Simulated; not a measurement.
CsCl-type RuAl, treated with PBEsol (PAW).

Numerical settings: plane-wave cutoff 520 eV, 22×22×22 k mesh, Fermi–Dirac smearing 0.059 eV (set by the program), no spin polarisation, scalar-relativistic PAW data made under PBE.

Computed at the level's own relaxed cell.

Hill averages of the elastic tensor: K = 219.5 GPa, G = 115.4 GPa. Volume 13.179 Å³/atom, mean atomic mass 64.026 u.

Question: Work out the density, the sound velocities of a polycrystal and the elastic Debye temperature, and Pugh's ratio at this level.

Answer: ρ = 1.66054 × 64.026/13.179 = 8.067 g/cm³. v_l = √[(K + 4G/3)/ρ] = 6.803 km/s and v_t = √(G/ρ) = 3.782 km/s. The mean follows from 3/v_m³ = 1/v_l³ + 2/v_t³: v_m = 4.212 km/s. Θ_D = (ħ/k_B) v_m (6π²/V)^(1/3) = 76.38 K Å s/km × 4.212 × 1.6501 Å⁻¹ = 531 K, counting all atoms of the cell. K/G = 1.90, to be set beside Pugh's rough bound of 1.75 between brittle and ductile metals.
